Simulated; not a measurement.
# By hand: formation energy of LaC2 (I4/mmm) from the elements

This concerns the formation energy of LaC2 (I4/mmm) from the elements. Reaction: La (P6₃/mmc) + 2 C (graphite) → LaC2 (I4/mmm). A negative value means that the right-hand side lies lower. The value is per atom of the solid.

LaC2 (I4/mmm), 3 atoms in the cell. Conventional cell: a = b = 3.912 Å, c = 6.544 Å, α = β = γ = 90.00°.

Method: PAW, neutral cells at 0 K with nuclei at rest, on structures from PBE+D3(BJ). The program runs with its PAW set soft_1. Other levels take these structures. The lattices are those relaxed with PBE+D3(BJ), so at other levels the solids can be strained, which adds to the spread. A dispersion term (D3(BJ), or D4 for r2SCAN) was computed beside these levels and is taken off wherever the name lacks it. Spin-orbit coupling is left out.

Total energies of the cells in eV, at zero smearing width. They compare only within one column; the weights balance every element.

| cell | atoms | weight | r2SCAN | LDA |
|---|---|---|---|---|
| LaC2 (I4/mmm) | 3 | +4 | -6769.16179 | -6562.57823 |
| La (P6₃/mmc) | 4 | −1 | -25059.42163 | -24305.21322 |
| C (graphite) | 4 | −2 | -1006.65673 | -971.92984 |

r2SCAN: 4 × (-6769.16179) − (-25059.42163) − 2 × (-1006.65673) = -3.912 eV; dividing by 12 atoms gives -0.33 eV/atom.

LDA: 4 × (-6562.57823) − (-24305.21322) − 2 × (-971.92984) = -1.240 eV; dividing by 12 atoms gives -0.10 eV/atom.

What follows from the r2SCAN value: A formula unit of LaC2 has 3 atoms, so it forms with -0.3260 × 3 = -0.978 eV, or -94.4 kJ/mol at 96.485 kJ/mol per eV.
